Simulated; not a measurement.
Zincblende ZnS under load (space group R3m), PBEsol with spin-orbit coupling, rigid bands. Condition of this run: uniaxial stress along [111] of 1 GPa (compression positive) (the target of the relaxation). Band gap 2.05 eV, N_c = 1.81e18 cm⁻³ and N_v = 2.59e19 cm⁻³ at 300 K, conductivity masses averaged over directions of 0.180 mₑ (electrons) and 0.729 mₑ (holes). Under this load holes are much lighter along [111] than across it, while electrons stay nearly isotropic. Take k_BT = 0.02585 eV.

Q: What built-in voltage has an abrupt junction with N_A = 1e16 and N_D = 1e17 cm⁻³, all dopants ionised?

A: V_bi = E_g/e − (k_BT/e) ln(N_c N_v/(N_A N_D)) = 2.05 − 0.02585 × 10.76 = 1.77 V, for the computed gap, which PBEsol puts well below the measured one; the real built-in voltage is higher accordingly.

Q: What thermal injection velocity √(2k_BT/πm) limits a ballistic channel?

A: 1.27e7 cm/s for electrons and 6.30e6 cm/s for holes, a ratio of √(m_h/m_e) = 2.01, for dilute carriers and the averaged masses. For holes the true value depends strongly on the channel's direction.

Q: A film of it is 8 nm thick. Estimate the confinement energies in an infinite well.

A: ħ²π²/(2m t²) = 0.376 eV·nm²/(m/mₑ × t²) gives 32.6 meV for electrons and 8.06 meV for holes, so the gap would widen to about 2.09 eV. Finite barriers and nonparabolic bands lower this, and with several valleys or bands the heaviest mass along the normal sets the lowest level, not this average.

Rigid bands with the computed gap; masses take one relaxation time for all states.
